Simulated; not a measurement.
# PBE against PBEsol: MgTe, Te → Sn

Start from MgTe in the zinc blende structure (space group F-43m, No. 216; a = 6.509 Å).

(Cell as relaxed with PBE.)

Levels (PAW, earlier PAW set): PBE (420 eV, scalar-relativistic without spin-orbit coupling); PBEsol (420 eV, no SOC).

Each level relaxes its own structure.

```tsv
base	PBE	PBEsol
volume per atom	34.47 Å³	33.36 Å³
lattice parameter a	6.509 Å	6.438 Å
band gap	2.33 eV	2.35 eV
```

One thing is altered: Sn takes the place of Te on all its sites, then cell and atoms are relaxed.

| quantity | PBE | PBEsol |
|---|---|---|
| volume per atom | 36.22 Å³ | [?] |
| band gap | zero | [?] |

Question: What does PBEsol give?

Answer: 
- volume per atom, PBEsol: 34.68 Å³
- band gap, PBEsol: zero

PBE's volume per atom lies 1.546 Å³ above PBEsol's (4.5 %); the two agree on the band gap. Neither level is exact; PBEsol is the comparison here, not a measurement.

With Te present, leaving out spin-orbit coupling can change the band edges. Whether these cells are dynamically stable was not tested. As relaxed here, MgSn is a hypothetical phase, not in the database extracts checked.
